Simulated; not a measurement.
A structure of Pd 3C slid on a slip plane off equilibrium:

```xyz
9
Lattice="2.7900 0.0000 0.0000 -1.3950 2.4162 0.0000 0.0000 1.2887 20.5023" Properties=species:S:1:pos:R:3 pbc="T T T"
Pd     0.0000     0.0000     0.0000
Pd     0.0000     1.6108     2.2780
Pd     0.0000     3.2216     4.5561
Pd     0.0000     0.0000     6.8341
Pd     0.0000     1.6108     9.1121
Pd     0.0000     3.2216    11.3902
Pd     0.0000     0.0000    13.6682
Pd     0.0000     1.6108    15.9462
Pd     0.0000     3.2216    18.2243
```

Calculation: PBE (plane waves to 420 eV, PAW). Scalar-relativistic, without spin–orbit coupling. Its k-point mesh 27×27×5, Fermi–Dirac width 0.1 eV.

Task: What forces act on the atoms (eV/Å, in the order given)?

Result: 
```tsv
atom	Fx	Fy	Fz
Pd1	0.000	0.094	0.163
Pd2	0.000	0.009	0.056
Pd3	0.000	-0.002	-0.008
Pd4	0.000	0.000	-0.001
Pd5	0.000	0.000	0.000
Pd6	0.000	0.000	0.001
Pd7	0.000	0.002	0.008
Pd8	0.000	-0.009	-0.056
Pd9	0.000	-0.094	-0.163
```
